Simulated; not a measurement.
C (model structure, Fm-3m, No. 225, 1 atom in the cell): lattice parameter a by level of theory

No measured value is used here.

```tsv
level (code)	value (Å)
LDA	3.017
PBE	3.081
PBEsol	[?]
PBE-D3(BJ)	[?]
r²SCAN	3.096
r²SCAN+rVV10	3.091
```

Question: What belongs in the gaps?

Answer: 
- PBEsol, value (Å): 3.036
- PBE-D3(BJ), value (Å): 3.234

PBE-D3(BJ): a distance lies near a switch of the dispersion term, which can move the cell. Cutoffs differ between the levels. The program's density-functional and Hartree–Fock values are scalar-relativistic unless marked +SOC, with PAW data made under PBE.

A model structure was made by putting elements into a prototype or built by hand; it is no filed structure, need not be a known phase, and can be a saddle point held by its symmetry.
